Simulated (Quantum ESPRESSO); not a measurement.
Input and output of a self-consistent single point for Ba3Bi2 (Pm-3m, 5 atoms in the cell) (Quantum ESPRESSO)

Method: LDA (PW92), PseudoDojo standard norm-conserving (LDA) pseudopotentials (plane waves; Quantum ESPRESSO).

The input file:

```fortran
&control
    calculation = 'scf',
    prefix = 'scf',
    outdir = './tmp/',
    pseudo_dir = './',
    tprnfor = .true.,
    tstress = .true.,
/
&system
    ibrav = 1,
    A = 6.462794000,
    nat = 5,
    ntyp = 2,
    ecutwfc = 70,
    occupations = 'smearing',
    smearing = 'fd',
    degauss = 0.0036749,
/
&electrons
    conv_thr = 1.0d-10,
    mixing_beta = 0.7,
/
ATOMIC_SPECIES
Ba   137.3270  Ba.upf
Bi   208.9804  Bi.upf
ATOMIC_POSITIONS crystal
Ba    0.000000000    0.500000000    0.500000000
Ba    0.500000000    0.000000000    0.500000000
Ba    0.500000000    0.500000000    0.000000000
Bi    0.000000000    0.000000000    0.000000000
Bi    0.500000000    0.500000000    0.500000000
K_POINTS automatic
5 5 5  0 0 0
```

Output (repeated stretches shortened):

```
     G-vector sticks info
     --------------------
     sticks:   dense  smooth     PW     G-vecs:    dense   smooth      PW
     Sum        3313    3313    885               143953   143953   20341

     bravais-lattice index     =            1
     lattice parameter (alat)  =      12.2129  a.u.
     unit-cell volume          =    1821.6190 (a.u.)^3
     number of atoms/cell      =            5
     number of atomic types    =            2
     number of electrons       =        60.00
     number of Kohn-Sham states=           36
     kinetic-energy cutoff     =      70.0000  Ry
     charge density cutoff     =     280.0000  Ry
     scf convergence threshold =      1.0E-10
     mixing beta               =       0.7000
     number of iterations used =            8  plain     mixing
     Exchange-correlation= SLA  PW   NOGX NOGC
                           (   1   4   0   0   0   0   0)

     crystal axes: (cart. coord. in units of alat)
               a(1) = (   1.000000   0.000000   0.000000 )
               a(2) = (   0.000000   1.000000   0.000000 )
               a(3) = (   0.000000   0.000000   1.000000 )

     reciprocal axes: (cart. coord. in units 2 pi/alat)
               b(1) = (  1.000000  0.000000  0.000000 )
               b(2) = (  0.000000  1.000000  0.000000 )
               b(3) = (  0.000000  0.000000  1.000000 )

     ./Ba.upf
     Pseudo is Norm-conserving + core correction, Zval = 10.0
     Using radial grid of 1916 points,  8 beta functions with:

     ./Bi.upf
     Pseudo is Norm-conserving + core correction, Zval = 15.0
     Using radial grid of 1456 points,  8 beta functions with:

     atomic species   valence    mass     pseudopotential
     Ba               10.00   137.32700     Ba( 1.00)
     Bi               15.00   208.98040     Bi( 1.00)

     48 Sym. Ops., with inversion, found

   Cartesian axes

     site n.     atom                  positions (alat units)
         1        Ba     tau(   1) = (   0.0000000   0.5000000   0.5000000  )
         2        Ba     tau(   2) = (   0.5000000   0.0000000   0.5000000  )
         3        Ba     tau(   3) = (   0.5000000   0.5000000   0.0000000  )
         4        Bi     tau(   4) = (   0.0000000   0.0000000   0.0000000  )
         5        Bi     tau(   5) = (   0.5000000   0.5000000   0.5000000  )

     number of k points=    10  Fermi-Dirac smearing, width (Ry)=  0.0037
                       cart. coord. in units 2pi/alat
        k(    1) = (   0.0000000   0.0000000   0.0000000), wk =   0.0160000
        k(    2) = (   0.0000000   0.0000000   0.2000000), wk =   0.0960000
        k(    3) = (   0.0000000   0.0000000   0.4000000), wk =   0.0960000
   [... 7 lines left out ...]

     Dense  grid:   143953 G-vectors     FFT dimensions: (  72,  72,  72)

     Initial potential from superposition of free atoms

     starting charge      59.9562, renormalised to      60.0000

     Self-consistent Calculation

     iteration #  1     ecut=    70.00 Ry     beta= 0.70
     Davidson diagonalization with overlap
     ethr =  1.00E-02,  avg # of iterations =  6.4

     Threshold (ethr) on eigenvalues was too large:
     Diagonalizing with lowered threshold

     Davidson diagonalization with overlap
     ethr =  4.76E-04,  avg # of iterations =  5.2

     total energy              =    -495.27975161 Ry
     estimated scf accuracy    <       0.22472523 Ry

     iteration #  2     ecut=    70.00 Ry     beta= 0.70
     Davidson diagonalization with overlap
     ethr =  3.75E-04,  avg # of iterations =  5.1

     total energy              =    -495.32591401 Ry
     estimated scf accuracy    <       0.07949891 Ry

     iteration #  3     ecut=    70.00 Ry     beta= 0.70
     Davidson diagonalization with overlap
     ethr =  1.32E-04,  avg # of iterations =  3.3

     total energy              =    -495.34926818 Ry
     estimated scf accuracy    <       0.00286380 Ry

   [... 7 blocks of this kind left out ...]

     iteration # 11     ecut=    70.00 Ry     beta= 0.70
     Davidson diagonalization with overlap
     ethr =  5.08E-12,  avg # of iterations =  5.3

     total energy              =    -495.35045493 Ry
     estimated scf accuracy    <          8.2E-10 Ry

     iteration # 12     ecut=    70.00 Ry     beta= 0.70
     Davidson diagonalization with overlap
     ethr =  1.36E-12,  avg # of iterations =  5.2

     End of self-consistent calculation

          k = 0.0000 0.0000 0.0000 ( 17941 PWs)   bands (ev):

   -22.7631 -22.7313 -22.7313 -15.9756 -15.9756 -15.9220 -15.9220 -15.9220
   -15.6852 -15.6852 -15.6852 -15.6845 -15.6845  -8.0891  -8.0891  -8.0891
    -7.8480  -7.8480  -7.8480  -7.7857  -7.7857  -7.7857  -4.7028  -3.5501
     5.2133   5.2133   5.2133   5.4995   5.9485   5.9485   5.9485   6.3492
     6.3492   6.3771   6.3771   6.3771

          k = 0.0000 0.0000 0.2000 ( 18025 PWs)   bands (ev):

   -22.7601 -22.7332 -22.7313 -15.9823 -15.9756 -15.9222 -15.9222 -15.9220
   -15.6852 -15.6852 -15.6852 -15.6845 -15.6845  -8.0976  -8.0754  -8.0754
    -7.8521  -7.8521  -7.8493  -7.8316  -7.7948  -7.7948  -4.5257  -3.5407
     4.6316   4.8823   5.1609   5.1609   5.5810   5.5810   6.2216   6.4382
     6.5545   6.9499   6.9499   6.9876

   [... 8 blocks of this kind left out ...]

     the Fermi energy is     5.9796 ev

!    total energy              =    -495.35045493 Ry
     estimated scf accuracy    <          1.5E-11 Ry
     smearing contrib. (-TS)   =      -0.00013554 Ry
     internal energy E=F+TS    =    -495.35031939 Ry

     The total energy is F=E-TS. E is the sum of the following terms:
     one-electron contribution =    -218.54878593 Ry
     hartree contribution      =     129.43145601 Ry
     xc contribution           =    -123.82973901 Ry
     ewald contribution        =    -282.40325046 Ry

     convergence has been achieved in  12 iterations

     Forces acting on atoms (cartesian axes, Ry/au):

     atom    1 type  1   force =     0.00000000    0.00000000    0.00000000
   [... zero for the other atoms too ...]

     Total force =     0.000000     Total SCF correction =     0.000000

          total   stress  (Ry/bohr**3)                   (kbar)     P=       -6.90
  -0.00004691   0.00000000   0.00000000           -6.90        0.00        0.00
   0.00000000  -0.00004691   0.00000000            0.00       -6.90        0.00
   0.00000000   0.00000000  -0.00004691            0.00        0.00       -6.90

   JOB DONE.
```

The run converged in 12 iterations.

The starting cell comes from a database of computed structures (which also holds hypothetical and non-ambient phases and stackings), without a prior relaxation at this level. Its lattice was rescaled by a random factor within 2.5 % of one.

Cost on one core of a shared machine: roughly 2 min.
